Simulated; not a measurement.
Subject: the strain energy of Ti2O3, cell A over cell B. The value is E(A) − E(B), in meV per atom.

A: Ti2O3 (corundum, R-3c), 30 atoms in the cell, strained: lattice held at the given values; metallic (partly filled levels) with PBE; spin state with PBE: run without spin, k-point mesh 7×7×2 on the run's own vectors.
```
CELL_PARAMETERS angstrom
      5.07429     0.00000     0.00000
     -2.53714     4.39446     0.00000
      0.00000     0.00000    13.95429
ATOMIC_POSITIONS crystal
  Ti 0.66667 0.33333 0.17873
  Ti 0.66667 0.33333 0.48794
  Ti 0.33333 0.66667 0.32127
  Ti 0.00000 0.00000 0.34539
  O  0.64626 0.66667 0.41667
  O  0.68707 0.00000 0.25000
  O  0.33333 0.97959 0.41667
  O  0.00000 0.68707 0.25000
  O  0.02041 0.35374 0.41667
  O  0.31293 0.31293 0.25000
  Ti 0.33333 0.66667 0.51206
  Ti 0.33333 0.66667 0.82127
  Ti 0.00000 0.00000 0.65461
  Ti 0.66667 0.33333 0.67873
  O  0.31293 0.00000 0.75000
  O  0.35374 0.33333 0.58333
  O  0.00000 0.31293 0.75000
  O  0.66667 0.02041 0.58333
  O  0.68707 0.68707 0.75000
  O  0.97959 0.64626 0.58333
  Ti 0.00000 0.00000 0.84539
  Ti 0.00000 0.00000 0.15461
  Ti 0.66667 0.33333 0.98794
  Ti 0.33333 0.66667 0.01206
  O  0.97959 0.33333 0.08333
  O  0.02041 0.66667 0.91667
  O  0.66667 0.64626 0.08333
  O  0.33333 0.35374 0.91667
  O  0.35374 0.02041 0.08333
  O  0.64626 0.97959 0.91667
```

B: Ti2O3 (corundum, R-3c), 30 atoms in the cell, strained: lattice held at the given values; metallic (partly filled levels) with PBE; spin state with PBE: run without spin, k-point mesh 7×7×2 on the run's own vectors.
```xyz
30
Lattice="5.1438 0.0000 0.0000 -2.5719 4.4547 0.0000 0.0000 0.0000 13.5796" Properties=species:S:1:pos:R:3 pbc="T T T"
Ti     2.5719     1.4849     2.4375
Ti     2.5719     1.4849     6.6156
Ti     0.0000     2.9698     4.3524
Ti     0.0000     0.0000     4.7007
O      1.6096     2.9698     5.6582
O      3.5343     0.0000     3.3949
O     -0.8048     4.3637     5.6582
O     -1.7671     3.0608     3.3949
O     -0.8048     1.5759     5.6582
O      0.8048     1.3939     3.3949
Ti     0.0000     2.9698     6.9640
Ti     0.0000     2.9698    11.1422
Ti     0.0000     0.0000     8.8789
Ti     2.5719     1.4849     9.2273
O      1.6096     0.0000    10.1847
O      0.9623     1.4849     7.9215
O     -0.8048     1.3939    10.1847
O      3.3767     0.0910     7.9215
O      1.7671     3.0608    10.1847
O      3.3767     2.8788     7.9215
Ti     0.0000     0.0000    11.4906
Ti     0.0000     0.0000     2.0891
Ti     2.5719     1.4849    13.4055
Ti     0.0000     2.9698     0.1742
O      4.1815     1.4849     1.1316
O     -1.6096     2.9698    12.4480
O      1.7671     2.8788     1.1316
O      0.8048     1.5759    12.4480
O      1.7671     0.0910     1.1316
O      0.8048     4.3637    12.4480
```

Computed with an electronic-structure code (plane waves, PAW), the program's default PAW set, cutoff 420 eV, 500 eV for r2SCAN. The structures are at rest with PBE, within the held lattices; other levels are single points on them. Neutral cells; Fermi-Dirac smearing of at most 0.05 eV in the solids, energies taken to zero width. The lattices are those relaxed with PBE or held as stated, so at other levels the solids can be strained, which adds to the spread. Larger cells are relaxed from a start prepared with the learned potential CHGNet till forces fall under 0.03 eV/Å, which some starts already meet. A dispersion term (D3(BJ), or D4 for r2SCAN) was computed beside these levels and is taken off wherever the name lacks it. The PAW files were made for PBE and serve at the other functionals too. Space groups of crystals are read within 0.01 Å. No zero-point or thermal terms. No structure search was made; lower ones may exist.

### Question
Estimate the value that r2SCAN returns for this input.

### Answer
-1 meV/atom for A less B, too close to call.

### Question
List the value at the remaining levels and say how far they part.

### Answer
```tsv
Level	value (meV/atom)	less r2SCAN
PBE	-5	-4
```

The levels shown span only 4 meV/atom, too little to tell them apart.

The program is a code for electronic structure.
